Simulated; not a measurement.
Starting structure for the (10-11) surface of wurtzite CdSe in its 1x1 cell (cut with top plane Cd, bottom plane Cd), relaxed from an ideal cut (the real face may reconstruct), with unlike faces, outermost plane spacing 1.53 Å in the ideal cut.

```yaml
crystal:
  lattice:
    - [4.38283, 0.00000, 0.00000]
    - [-2.19142, 8.09910, 0.00000]
    - [0.00000, 0.00000, 29.00000]
  atoms:
    - { symbol: Cd, position: [0.46344, 0.92688, 0.27839] }
    - { symbol: Se, position: [0.87836, 0.75672, 0.30257] }
    - { symbol: Se, position: [0.61006, 0.22011, 0.32184] }
    - { symbol: Cd, position: [0.12193, 0.24386, 0.37474] }
    - { symbol: Cd, position: [0.85362, 0.70725, 0.39401] }
    - { symbol: Se, position: [0.26854, 0.53709, 0.41819] }
    - { symbol: Se, position: [0.00024, 0.00048, 0.43746] }
    - { symbol: Cd, position: [0.51211, 0.02422, 0.49036] }
    - { symbol: Cd, position: [0.24381, 0.48762, 0.50964] }
    - { symbol: Se, position: [0.65873, 0.31745, 0.53381] }
    - { symbol: Se, position: [0.39042, 0.78085, 0.55308] }
    - { symbol: Cd, position: [0.90229, 0.80459, 0.60599] }
    - { symbol: Cd, position: [0.63399, 0.26798, 0.62526] }
    - { symbol: Se, position: [0.04891, 0.09782, 0.64943] }
    - { symbol: Se, position: [0.78061, 0.56121, 0.66870] }
    - { symbol: Cd, position: [0.29248, 0.58496, 0.72161] }
```

Level of theory: PBE (plane waves to 420 eV, PAW).

Slab: 16 atoms, Cd8Se8, 12.9 Å thick at the start; k 6x3x1, smearing 0.025 eV, dipole-corrected; all atoms relaxed; no symmetry held; no spin, no spin-orbit, no U.

Question: Which atoms move most when this structure relaxes, how far, and what energy is gained?

Answer: the energy falls by 1.76 eV; 2 Cd–Se bonds formed; 1 Cd–Se bonds broke; Se ended outermost. Moves over a fifth of the largest (Å, atoms counted from 1):

| atom | Δx | Δy | Δz |
|---|---|---|---|
| Cd16 | 0.00 | -1.31 | -1.41 |
| Cd13 | 0.00 | -1.05 | -0.44 |
| Cd1 | 0.00 | 0.19 | 0.85 |
| Se15 | 0.00 | 0.27 | 0.50 |

Path of the relaxation:

| step | E − E_final (eV) |
|---|---|
| 1 | 1.758 |
| 4 | 0.870 |
| 7 | 0.760 |
| 10 | 0.492 |
| 12 | 0.315 |
| 15 | 0.091 |
| 18 | 0.005 |
| 22 | 0.000 |
